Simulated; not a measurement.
Here is the system:

```
SnBi2Te4
1.0
    4.35493     0.00000     0.00000
    2.17747     3.77148     0.00000
    2.17747    -1.25716    13.92014
Sn Bi Te
1 2 4
Direct
  0.00000   0.00000   0.00000
  0.85428   0.57286   0.71858
  0.14572   0.42714   0.28142
  0.27103   0.86449   0.59346
  0.72897   0.13551   0.40654
  0.57747   0.71126   0.13379
  0.42253   0.28874   0.86621
```

No spin polarisation.

Level of theory: PBE-D3(BJ) (PAW, without spin-orbit coupling). Γ-centred 9×9×9 mesh, Fermi–Dirac width 0.05 eV.

What band gap does the calculation give?

0.36 eV.

Predict the width of the top valence band.

1.26 eV.

What is the computed hole mass?

0.17 mₑ along k, 0.048 mₑ across (at T).

Spin-orbit coupling, missing from the scalar runs, can matter with Bi and Te. The cells carry an imposed strain or load. Effective masses come from finite differences of ±0.01 Å⁻¹. Along k means along the line from Γ to the band edge. Stability against distortions was not tested. The cell was made from SnBi$_{2}$Te$_{4}$ (space group R-3m, No. 166; a cell from a computed database, its experimental status unchecked) by this change: biaxial strain −1.18 %, plane normal [001], relaxed out of plane. The program warned that a D3 coordination switch lies within reach, so dispersion energies are less smooth here.
